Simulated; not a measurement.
Structure of liquid or glassy (it is in mid-quench) Al₂₈O₄₅H₆ (periodic cell): The frame is taken from the quench, at a set temperature of 2175 K (mean kinetic temperature of the ramp that ends there 2681 K), run with the CHGNet potential and a short-range wall. O atoms were pushed apart under 1.9 Å during the dynamics, to hinder bonds among them. The volume is set by the preparation, not predicted. It is a model cell: composition and starting density were chosen by hand, and all elements were melted together. The stretch lasted under a few ps.

```
Al28H6O45
1.0
    9.41363     0.00000     0.00000
    0.00000     9.41363     0.00000
    0.00000     0.00000     9.41363
Al O H
28 45 6
Direct
  0.35819   0.64875   0.96073
  0.23011   0.01503   0.22398
  0.83241   0.79849   0.71073
  0.35376   0.71678   0.35753
  0.79687   0.02332   0.46798
  0.67851   0.12905   0.19099
  0.13874   0.33230   0.99804
  0.55648   0.36920   0.96237
  0.64233   0.61703   0.77455
  0.15745   0.17282   0.46309
  0.30736   0.58260   0.64673
  0.01762   0.71560   0.88889
  0.80208   0.14126   0.93950
  0.43201   0.88056   0.65576
  0.27296   0.14078   0.77885
  0.11624   0.71400   0.16051
  0.89721   0.88983   0.14737
  0.09171   0.42405   0.69891
  0.68411   0.46393   0.17713
  0.78994   0.44111   0.49574
  0.16024   0.47744   0.33058
  0.97849   0.26721   0.21211
  0.56142   0.93934   0.90658
  0.83940   0.41002   0.78499
  0.65208   0.19729   0.70601
  0.66707   0.72479   0.40281
  0.46758   0.22494   0.41945
  0.12712   0.83303   0.57608
  0.80131   0.84743   0.33583
  0.51091   0.81399   0.47733
  0.14456   0.21131   0.63380
  0.82105   0.43252   0.28307
  0.64512   0.43157   0.80116
  0.29068   0.06172   0.07162
  0.92248   0.44569   0.62193
  0.43667   0.24898   0.61398
  0.84704   0.12311   0.31695
  0.45278   0.81835   0.98327
  0.06617   0.92447   0.20103
  0.82704   0.61468   0.79949
  0.18688   0.67601   0.00692
  0.71252   0.62972   0.56500
  0.92764   0.70344   0.07202
  0.64989   0.85347   0.76253
  0.54925   0.04335   0.11285
  0.54535   0.29004   0.22564
  0.06895   0.63888   0.31444
  0.68407   0.48676   0.00906
  0.69836   0.02856   0.60556
  0.07811   0.40161   0.16198
  0.32095   0.54218   0.25640
  0.77667   0.26622   0.08329
  0.32151   0.13708   0.33908
  0.13149   0.60312   0.74962
  0.03014   0.17117   0.04633
  0.82711   0.20949   0.76288
  0.27567   0.73066   0.53155
  0.20202   0.45738   0.52184
  0.44008   0.03782   0.74779
  0.02668   0.38852   0.85468
  0.96445   0.75603   0.57881
  0.31892   0.29766   0.89536
  0.60324   0.15710   0.89977
  0.28942   0.82329   0.23462
  0.24235   0.90895   0.72836
  0.57611   0.60259   0.27956
  0.45618   0.63718   0.75498
  0.65877   0.28818   0.48945
  0.42103   0.50068   0.01888
  0.05146   0.30024   0.38831
  0.97190   0.90172   0.82527
  0.06720   0.99210   0.49374
  0.77617   0.97328   0.03456
  0.04908   0.95263   0.76719
  0.44983   0.02272   0.14584
  0.85429   0.78094   0.39818
  0.35394   0.47826   0.17071
  0.35082   0.14957   0.07324
  0.93782   0.47035   0.27478
```

These are PBE, scalar-relativistic without spin-orbit coupling (plane waves to 420 eV, PAW) values and carry that method's errors. Sampling: the zone centre alone; Fermi-Dirac width 0.1 eV; no spin polarisation.

Problem. What static pressure (without the ions' kinetic part) does the frame have on this sampling and cutoff?

Solution. 2.25 GPa

Problem. Which atoms bear the largest forces, and how large is the r.m.s. force component?

Solution. O32 (7.97 eV/Å along [0.82, 0.15, 0.55]), Al22 (6.60 eV/Å along [-0.70, -0.71, 0.01]), Al18 (6.46 eV/Å along [0.31, -0.17, -0.93]), O33 (5.98 eV/Å along [-0.06, -0.53, -0.85]), O31 (5.92 eV/Å along [0.16, 0.19, 0.97]), Al1 (5.71 eV/Å along [0.45, 0.87, -0.22]), Al5 (5.57 eV/Å along [0.79, 0.19, -0.59]), Al26 (5.44 eV/Å along [-0.91, -0.41, 0.05]). The r.m.s. component is 1.96 eV/Å.
